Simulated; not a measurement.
```yaml
crystal:
  lattice:
    - [3.84811, 0.00000, 0.00000]
    - [-1.92406, 3.33256, 0.00000]
    - [0.00000, 0.00000, 25.16110]
  atoms:
    - { symbol: Zn, position: [0.00000, 0.00000, 0.00014] }
    - { symbol: S, position: [0.00000, 0.00000, 0.09392] }
    - { symbol: Zn, position: [0.66667, 0.33333, 0.12519] }
    - { symbol: S, position: [0.66667, 0.33333, 0.21886] }
    - { symbol: Zn, position: [0.33333, 0.66667, 0.25011] }
    - { symbol: S, position: [0.33333, 0.66667, 0.34379] }
    - { symbol: Zn, position: [0.00000, 0.00000, 0.37505] }
    - { symbol: S, position: [0.00000, 0.00000, 0.46873] }
    - { symbol: Zn, position: [0.66667, 0.33333, 0.49998] }
    - { symbol: S, position: [0.66667, 0.33333, 0.59367] }
    - { symbol: Zn, position: [0.33333, 0.66667, 0.62492] }
    - { symbol: S, position: [0.33333, 0.66667, 0.71860] }
    - { symbol: Zn, position: [0.00000, 0.00000, 0.74985] }
    - { symbol: S, position: [0.00000, 0.00000, 0.84353] }
    - { symbol: Zn, position: [0.66667, 0.33333, 0.87493] }
    - { symbol: S, position: [0.66667, 0.33333, 0.96872] }
```

Level of theory: PBE (plane waves to 420 eV, PAW). No spin–orbit coupling; PBE gaps are too small against experiment. Its k-point mesh 9×9×2, Fermi–Dirac width 0.01 eV.

Task: Which polytype is this, and how does it compare with the cubic form?

Result: ZnS 8H (hcccccch), stacking ACBACBAC, hexagonality 25 %, space group P3m1 (a stacking that need not occur in nature); +0.7 meV/atom against 3C, layer spacing over a = 0.8173 (ideal 0.8165).
